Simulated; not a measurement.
ZnS in the zinc blende type, held in plane at the (110) lattices named and relaxed along the normal at PBE; tensile side. Left out are strains over 5 %, unequal in-plane strains and gaps under 0.1 eV.

Levels used, each named beside its values: PBE (plane waves to 420 eV, PAW); HSE06 (plane waves to 420 eV, PAW). Geometries and values that name no level are of the first. Spin–orbit coupling is left out; it is weak in ZnS and would move the edges only slightly. HSE06 ran on meshes of its own (5×4×5); its edges and gaps are taken over the mesh and over extra points off it, mostly where PBE has its edges.

| in-plane lattice of | in-plane strain (%) | HSE06 gap (eV) |
|---|---|---|
| Si | 0.5200 | 3.17 |
| GaP | 1.160 | 3.09 |
| AlP | 1.190 | 3.08 |
| Si +1 % | 1.520 | 3.05 |
| Si +2 % | 2.530 | 2.91 |
| Si +3 % | 3.530 | withheld |
| BeTe | 4.050 | 2.70 |
| MgS | 4.680 | 2.62 |

Problem. Fit y = a + b x to the rows shown by least squares, with x the second column and y the third, and predict the withheld row.

Solution. The fit gives a = 3.244 and b = -0.133, with a root-mean-square miss of 0.005 on the rows shown. At x = 3.530 it predicts 2.77; the run gives 2.78, a miss of -0.01.
